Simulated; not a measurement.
Consider the energy of the reaction as written. Reaction: cell B + 5 H2O (gas) → cell A. The sign is products less reactants.

Cell A: a layer of BN (P6₃/mmc), 50 atoms, hexagonal cell of 10.03 Å (87.1 Å²), symmetry P1 within 0.02 Å, 4.3 Å thick under 17 Å of vacuum, in-plane vectors held at the crystal's; planes from bottom to top: B16N16 | H2 | H10O6; added, foreign or displaced atoms, above the top plane: H2O with no bond to the solid, its nearest contact O···B 4.07 Å; H2O with no bond to the solid, its nearest contact O···B 3.00 Å; H2O with no bond to the solid, its nearest contact O···B 3.59 Å; H2O with no bond to the solid, its nearest contact H···N 2.26 Å; H2O with no bond to the solid, its nearest contact O···B 3.64 Å; H2O with no bond to the solid, its nearest contact H···B 2.65 Å; spin state with PBE: run without spin, k-point mesh 3×3×1.
```xyz
50
Lattice="10.0258 0.0000 0.0000 -5.0129 8.6826 0.0000 0.0000 0.0000 21.3656" Properties=species:S:1:pos:R:3 pbc="T T T"
B     -0.0857    -0.3003     8.1951
N      1.1679     0.4254     8.1923
B     -1.3375     1.8705     8.2173
N     -0.0857     2.5957     8.1846
B     -2.5958     4.0422     8.2339
N     -1.3364     4.7682     8.2524
B     -3.8477     6.2150     8.1941
N     -2.5918     6.9377     8.1954
B      2.4195    -0.2976     8.1928
N      3.6746     0.4245     8.1958
B      1.1669     1.8713     8.1870
N      2.4212     2.5953     8.1706
B     -0.0795     4.0390     8.1972
N      1.1687     4.7664     8.1771
B     -1.3386     6.2205     8.2019
N     -0.0845     6.9374     8.1942
B      4.9295    -0.2978     8.2057
N      6.1812     0.4255     8.2183
B      3.6720     1.8700     8.1854
N      4.9258     2.5960     8.2257
B      2.4236     4.0439     8.1609
N      3.6747     4.7646     8.1438
B      1.1720     6.2154     8.1866
N      2.4221     6.9366     8.1808
B      7.4350    -0.3010     8.2119
N      8.6873     0.4251     8.2138
B      6.1816     1.8703     8.2310
N      7.4338     2.5965     8.2388
B      4.9259     4.0467     8.1869
N      6.1810     4.7664     8.2037
B      3.6756     6.2133     8.1834
N      4.9287     6.9375     8.1735
O      6.5425     5.3817    12.1591
H      6.2565     4.4567    12.2220
H      7.5077     5.3274    11.9760
O      3.8710     5.8462    11.1566
H      3.1123     6.3806    11.4930
H      4.6973     6.1033    11.6094
O      1.4157     7.0273    11.6779
H      0.6667     6.3838    11.5776
H      1.1641     7.5817    12.4308
O     -0.6564     5.1567    11.3876
H     -0.8792     5.0932    10.4392
H     -0.1355     4.3157    11.5609
O      0.8268     2.9340    11.6555
H      0.6818     2.3268    12.3957
H      1.8240     3.0423    11.5918
O      3.4901     3.2463    11.4707
H      3.6370     4.2372    11.3524
H      3.8152     2.8511    10.6453
```

Cell B: a layer of BN (P6₃/mmc), 35 atoms, hexagonal cell of 10.03 Å (87.1 Å²), symmetry P1 within 0.02 Å, 3.2 Å thick under 15 Å of vacuum, in-plane vectors held at the crystal's; planes from bottom to top: B16N16 | H2 | O, its two faces unlike (dipole correction applied); added, foreign or displaced atoms, above the top plane: H2O with no bond to the solid, its nearest contact O···B 3.21 Å; spin state with PBE: run without spin, k-point mesh 3×3×1.
```xyz
35
Lattice="10.0258 0.0000 0.0000 -5.0129 8.6826 0.0000 0.0000 0.0000 18.5895" Properties=species:S:1:pos:R:3 pbc="T T T"
B      0.0363     0.0238     7.9784
N      1.2902     0.7480     7.9816
B     -1.2173     2.1945     7.9810
N      0.0370     2.9186     7.9833
B     -2.4704     4.3655     7.9782
N     -1.2162     5.0893     7.9823
B     -3.7231     6.5362     7.9744
N     -2.4694     7.2600     7.9784
B      2.5434     0.0238     7.9816
N      3.7968     0.7480     7.9820
B      1.2888     2.1937     7.9847
N      2.5437     2.9186     7.9942
B      0.0351     4.3652     7.9855
N      1.2903     5.0894     7.9964
B     -1.2167     6.5367     7.9825
N      0.0371     7.2600     7.9837
B      5.0506     0.0247     7.9825
N      6.3032     0.7480     7.9803
B      3.7991     2.1941     7.9811
N      5.0499     2.9187     7.9747
B      2.5468     4.3677     7.9790
N      3.7972     5.0896     7.9562
B      1.2907     6.5389     7.9837
N      2.5435     7.2600     7.9764
B      7.5565     0.0247     7.9796
N      8.8096     0.7480     7.9779
B      6.3034     2.1950     7.9788
N      7.5564     2.9186     7.9776
B      5.0502     4.3663     7.9687
N      6.3032     5.0893     7.9704
B      3.7972     6.5364     7.9696
N      5.0499     7.2600     7.9709
O      2.2616     4.1677    11.1722
H      1.6349     4.6843    10.6411
H      2.4369     3.3892    10.6198
```

Reference: an isolated H2O molecule (singlet) in a box of 11 × 13 × 13 Å.

Computed with an electronic-structure code (plane waves, PAW), the program's default PAW set, cutoff 420 eV, 500 eV for r2SCAN. The structures are at rest with PBE+D3(BJ), within the held lattices; other levels are single points on them. HSE06 runs on coarser k-point meshes, mended by the PBE difference between the two meshes. Neutral cells; Fermi-Dirac smearing of at most 0.05 eV in the solids, energies taken to zero width. The lattices are those relaxed with PBE+D3(BJ), so at other levels the solids can be strained, which adds to the spread. Larger cells are relaxed from a start prepared with the learned potential CHGNet, on a coarser mesh till forces fall under 0.03 eV/Å, which some starts already meet. A dispersion term (D3(BJ), or D4 for r2SCAN) was computed beside these levels and is taken off wherever the name lacks it. Static lattices, no vibrational contributions. Cells are local rest points, mostly with their start's symmetry. Values are for these cell sizes.

**Question.** Give the value at the level HSE06.

**Answer.** -1.99 eV, for cell B + 5 H2O (gas) → cell A.

**Question.** How does the value move with the functional?

**Answer.** 
```json
[
 {"Method": "PBE", "value (eV)": "-2.08", "less HSE06": "-0.09"},
 {"Method": "PBE+D3(BJ)", "value (eV)": "-2.63", "less HSE06": "-0.64"},
 {"Method": "r2SCAN", "value (eV)": "-2.29", "less HSE06": "-0.30"},
 {"Method": "r2SCAN+D4", "value (eV)": "-2.58", "less HSE06": "-0.59"}
]
```

The levels shown span 0.64 eV, from PBE+D3(BJ) (-2.63) to HSE06 (-1.99).

The program is a code for electronic structure.
